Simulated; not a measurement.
The reference is CdSe in the zinc blende structure (space group F-43m, No. 216; a = 6.007 Å). Axes: x, y, z lie along the cube axes.

Computed with LDA, scalar-relativistic without spin-orbit coupling.

Strains are applied to the cell and any free atomic positions relax.

One change was made to it. Results:

```csv
quantity,base,after
energy relative to the base (free energy F),0 meV/atom,+1.4 meV/atom
electron mass,0.041 mₑ (at Γ),"0.041 mₑ along z, 0.044 mₑ across (at Γ)"
shortest interatomic distance,2.601 Å,2.588 Å
"valence-band top at Γ (three highest levels, from the VBM)","0.00, 0.00, 0.00 eV","0.00, -0.05, -0.05 eV"
```

Problem. What was done to the base?
A. uniaxial strain ε_zz = −1.50 %
B. uniaxial strain ε_zz = −0.50 %
C. uniaxial strain ε_zz = −2.50 %

Solution. A, uniaxial strain ε_zz = −1.50 %. For comparison, the energy relative to the base in the other runs: uniaxial strain ε_zz = −2.50 % gives +3.8 meV/atom; uniaxial strain ε_zz = −0.50 % gives +0.2 meV/atom.

The levels and masses belong to the bands next to the band gap. Effective masses come from finite differences of ±0.01 Å⁻¹. Stability against distortions was not tested.
